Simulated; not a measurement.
The starting structures come from a database of crystals and need not be the phases stable at ambient conditions.

By PBEsol, the system below comes out a metal.

Here is the system:

```
CELL_PARAMETERS angstrom
      3.08334     0.00000     0.00000
      0.00000     3.08334     0.00000
      0.00000     0.00000     3.08334
ATOMIC_POSITIONS crystal
  Sb 0.00000 0.00000 0.00000
```

Space group of this cell: Pm-3m, simple cubic. The cell is taken as given; by PBEsol its mean pressure is -1.3 GPa.

Method: PBEsol (plane waves, PAW).

Varied: the period of the mesh across the current. Costs are rough processor-time ratios of whole runs on one shared host; the tightest setting serves as the reference and is not exact either. The current runs along the normal of (001).

```json
[
 {"setting": "10×10", "rough cost against the tightest": "about 1/10", "ballistic conductance per area (both spins) (× 10¹⁵ S/m²)": "0.88"},
 {"setting": "14×14", "rough cost against the tightest": "about 1/9", "ballistic conductance per area (both spins) (× 10¹⁵ S/m²)": "0.99"},
 {"setting": "22×22", "rough cost against the tightest": "about 1/6", "ballistic conductance per area (both spins) (× 10¹⁵ S/m²)": "0.94"},
 {"setting": "36×36", "rough cost against the tightest": "about 1/3", "ballistic conductance per area (both spins) (× 10¹⁵ S/m²)": "0.92"},
 {"setting": "66×66", "rough cost against the tightest": "1", "ballistic conductance per area (both spins) (× 10¹⁵ S/m²)": "?"}
]
```

**Question.** Estimate from the trend what the tightest setting gives. Which is the loosest setting from which on the ballistic conductance per area (both spins) stays within 0.095 × 10¹⁵ S/m² of that, and at what cost?

**Answer.** The tightest setting gives 0.95 × 10¹⁵ S/m². 10×10 suffices; its cost against the tightest setting's is about 1/10. Every setting of the series meets this tolerance; the loosest misses by 0.069 × 10¹⁵ S/m².
